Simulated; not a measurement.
```
CELL_PARAMETERS angstrom
      4.20846     0.00000     0.00000
     -2.10423     3.64463     0.00000
      0.00000     0.00000    27.59051
ATOMIC_POSITIONS crystal
  In 0.00000 0.00000 0.00001
  P  0.00000 0.00000 0.09380
  In 0.66667 0.33333 0.12499
  P  0.66667 0.33333 0.21846
  In 0.33333 0.66667 0.24985
  P  0.33333 0.66667 0.34362
  In 0.66667 0.33333 0.37496
  P  0.66667 0.33333 0.46869
  In 0.33333 0.66667 0.50003
  P  0.33333 0.66667 0.59377
  In 0.66667 0.33333 0.62511
  P  0.66667 0.33333 0.71884
  In 0.33333 0.66667 0.75019
  P  0.33333 0.66667 0.84395
  In 0.66667 0.33333 0.87513
  P  0.66667 0.33333 0.96861
```

The numbers are results of PBE (plane waves to 420 eV, PAW), not measurements. Scalar-relativistic, without spin–orbit coupling; PBE gaps are too small against experiment. Its k-point mesh 9×9×2, Fermi–Dirac width 0.01 eV.

Which polytype is this, and how does it compare with the cubic form?

InP 8H (hchhhhhc), stacking ACBCBCBC, hexagonality 75 %, space group P3m1 (a stacking that need not occur in nature); +4.1 meV/atom against 3C, layer spacing over a = 0.8195 (ideal 0.8165).
